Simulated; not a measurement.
**ZnS: uniaxial strain ε_xx = −1.80 %**

Base system: ZnS in the wurtzite structure (space group P6_3mc, No. 186; a = 3.845 Å, c = 6.305 Å). Axes: x lies along a and z along c of the hexagonal cell.

Perturbation: uniaxial strain ε_xx = −1.80 %, all other strain components held at zero, atoms relaxed at fixed cell.

Calculations: PBE/PAW, spin-orbit coupling left out. k-mesh 10×10×5 (Γ-centred); smearing 0.05 eV (Fermi–Dirac).

The volume per atom falls by 0.36 Å³, from 20.18 Å³ to 19.82 Å³ and the space group goes from P6_3mc (No. 186) to Cmc2_1 (No. 36). The shortest interatomic distance decreases by 0.017 Å (2.357 Å → 2.340 Å) and the energy rises by 2.4 meV/atom. The pressure (mean of the normal stresses, compression positive) goes from zero to 1.28 GPa and the band gap goes up by 0.01 eV (2.08 eV → 2.09 eV). The gap character is still direct at Γ and the electron mass becomes 0.16 mₑ along z, 0.18 mₑ across (at Γ) (base: 0.16 mₑ along c, 0.18 mₑ across (at Γ)). The hole mass is 0.18 mₑ along x, 1.7 mₑ across (at Γ) and the valence-band top at Γ (three highest levels, from the VBM) becomes 0.00, -0.08, -0.16 eV (base: 0.00, 0.00, -0.07 eV). The stress (xx, yy, zz, yz, xz, xy; compression positive) comes out as (2.15, 0.96, 0.73, 0.00, 0.00, 0.00) GPa.

Final structure:

```yaml
crystal:
  lattice:
    - [3.77607, 0.00000, 0.00000]
    - [-1.88803, 3.33011, 0.00000]
    - [0.00000, 0.00000, 6.30521]
  atoms:
    - { symbol: Zn, position: [0.33340, 0.66679, 0.00110] }
    - { symbol: Zn, position: [0.66660, 0.33321, 0.50110] }
    - { symbol: S, position: [0.33566, 0.67132, 0.37390] }
    - { symbol: S, position: [0.66434, 0.32868, 0.87390] }
```

Masses are band curvatures over ±0.01 Å⁻¹ around the edge. No phonon test of stability was made. Labels are those of the standard path for the cell's own space group.
